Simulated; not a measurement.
Consider the energy of one form of TaTe over another. The value is E(A) − E(B), in meV per atom.

A: TaTe (Pmma), 4 atoms in the cell; this is a structure built by hand that this text hasn't matched to a measured one; metallic (partly filled levels) with PBE, k-point mesh 10×8×8 on the run's own vectors.
```yaml
crystal:
  lattice:
    - [0.00000, -3.41726, 0.00000]
    - [-4.81538, 0.00000, 0.00000]
    - [0.00000, 0.00000, -4.89780]
  atoms:
    - { symbol: Ta, position: [0.00000, 0.75000, 0.22324] }
    - { symbol: Ta, position: [0.00000, 0.25000, 0.77676] }
    - { symbol: Te, position: [0.50000, 0.75000, 0.74295] }
    - { symbol: Te, position: [0.50000, 0.25000, 0.25705] }
```

B: TaTe (Cmcm), 4 atoms in the cell; this is a structure built by hand that this text hasn't matched to a measured one; metallic (partly filled levels) with PBE, k-point mesh 10×8×10 on the run's own vectors.
```yaml
crystal:
  lattice:
    - [3.60689, 0.00000, 0.00000]
    - [0.00000, 0.00000, -4.76370]
    - [-1.80345, 5.09349, 0.00000]
  atoms:
    - { symbol: Te, position: [0.36284, 0.25000, 0.72567] }
    - { symbol: Ta, position: [0.07774, 0.25000, 0.15548] }
    - { symbol: Te, position: [0.63716, 0.75000, 0.27433] }
    - { symbol: Ta, position: [0.92226, 0.75000, 0.84452] }
```

Plane-wave PAW calculations with the program, its default PAW set, cutoff 420 eV. The structures are at rest with PBE. Neutral cells; Fermi-Dirac smearing of at most 0.05 eV in the solids, energies taken to zero width. A dispersion term (D3(BJ), or D4 for r2SCAN) was computed beside these levels and is taken off wherever the name lacks it. No zero-point or thermal terms. Spin-orbit coupling is left out. No phonons were computed, so the higher form may be unstable once its symmetry is let go.

### Question
What is the computed value (PBE)?

### Answer
95 meV/atom for A less B, so TaTe (Cmcm) (B) lies lower.
